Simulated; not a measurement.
AlAs held on (001) GaP takes an in-plane strain of -3.87 % and relaxes by +3.51 % along the normal; a/√2 of the free crystal is 4.051 Å.

Calculation: PBE (plane waves to 420 eV, PAW). No spin–orbit coupling. Its k-point mesh 8×8×5, Fermi–Dirac width 0.01 eV.

Problem. Find the Poisson ratio that this response implies and the critical thickness by Matthews and Blakeslee for 60° dislocations in a single layer, h = b (1 − ν/4) [ln(h/b) + 1] / [4π f (1 + ν)].

Solution. ε⊥/ε∥ = −2ν/(1 − ν) gives ν = 0.31 (an average over this finite strain, with about 0.1 % of mesh error in the strains). With b = a/√2 = 4.05 Å and f = 0.0387, iteration ends at h ≈ 12 Å. The formula is an equilibrium bound; grown layers often stay strained beyond it.
